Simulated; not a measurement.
**Ir, response to strain**

The reference is Ir in the fcc (Cu type) structure (space group Fm-3m, No. 225; relaxed with 0.1 eV smearing).

```xyz
1
Lattice="0.0000 1.9225 1.9225 1.9225 0.0000 1.9225 1.9225 1.9225 0.0000" Properties=species:S:1:pos:R:3 pbc="T T T"
Ir     0.0000     0.0000     0.0000
```

Strains are applied to the cell and any free atomic positions relax.

Method: DFT with r2SCAN, PAW potentials and a 500 eV plane-wave cutoff, no SOC.

Candidates:
(a) isotropic strain −2.50 %
(b) isotropic strain −3.00 %
(c) isotropic strain −1.50 %

Notes on the quantities. energy relative to the base: free energy F.

**Question.** Order them by energy relative to the base, highest first.

**Answer.** (b) isotropic strain −3.00 % (+153 meV/atom), (a) isotropic strain −2.50 % (+104 meV/atom), (c) isotropic strain −1.50 % (+36 meV/atom)

Whether these cells are dynamically stable was not tested. The final runs are not spin-polarised.
